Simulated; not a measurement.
Effective masses and thermopower of WS₂ (R3m)

Input:

```
WS2
1.0
    1.56016     0.90076     5.83965
   -1.56016     0.90076     5.83965
    0.00000    -1.80152     5.83965
W S
1 2
Direct
  0.00064   0.00064   0.00064
  0.42357   0.42357   0.42357
  0.24449   0.24449   0.24449
```

Computed with r2SCAN, rigid bands (plane waves, PAW, scalar-relativistic). Condition of this run: functional r2SCAN on the same cell. Cell: cell and atoms relaxed with PBEsol+d3bj.

```yaml
band_gap: 0.82 eV
electron conductivity mass (300 K, dilute): 0.57 (x), 0.57 (y), 0.40 (z) mₑ
effective density of states N_c (300 K): 5.2e19 cm⁻³
density_of_states_mass_electrons: 1.63 mₑ
Seebeck coefficient, n-type 1e19 cm⁻³, 300 K: -359 μV/K
best n-type power factor at 300 K for τ = 10 fs (best axis; densities from 1e16 to 1e21 cm⁻³ tried, whether or not they can be reached): 21 μW/(cm·K²) at 3e20 cm⁻³
```

Rigid bands; masses and Seebeck coefficients take one relaxation time τ for all states and one kind of carrier; polarons and phonon drag are left out. Spin-orbit coupling is left out. Geometry: cell and atoms relaxed with PBEsol+D3(BJ).

WS2 (R3m) is not the form stable at room temperature and pressure; it is a metastable, high-pressure, high- or low-temperature or hypothetical form.
